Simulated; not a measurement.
## W on the 1x1 (110) surface of bcc Ta, one in a 2x2 cell, started at the site 'top Ta'

All values below come from PBE (plane waves to 420 eV, PAW).

Set-up: 17 atoms, 6.8 Å thick at the start under the adsorbate (thin: gaps and levels are the slab's own); mesh 5x5x1; 0.1 eV smearing; dipole correction on; 8 atoms held, the rest relaxed; held to the start's symmetry, so lower structures may exist; spin-polarised, no spin-orbit, no U, no dispersion correction. The starting moment vanished. At the end W still sits on top of a single Ta, with the next ones over 1 Å farther away. It sank by 1.42 Å from its start, so the energy released by relaxation depends on that starting height. In PBE this state lies 2.21 eV over the lowest of the starts that converged ('bridge Ta-Ta (span 3.3 Å)').

```json
{
  "adsorption energy against an atom of bcc W": "4.03 eV",
  "work_function_of_the_top_face": "3.99 eV",
  "change_of_the_work_function": "-0.78 eV",
  "change_of_the_step_from_the_bottom_to_the_top_vacuum_level_against_the_clean_slab": "-0.72 eV",
  "energy_released_by_relaxation": "2.80 eV",
  "height of the binding atom over the mean of the host atoms within 0.3 Å of the top one": "173.6 pm",
  "magnetic_moment_of_the_cell": "0.00 μB",
  "nearest_host_atoms_of_the_binding_atom": "Ta at 2.25 Å, Ta at 3.35 Å, Ta at 3.35 Å",
  "largest_move_of_a_host_atom": "0.28 Å",
  "cost": "around 26 core-minutes (rough)"
}
```

A negative adsorption energy means that the adsorbate is more stable on the surface than in its reference.
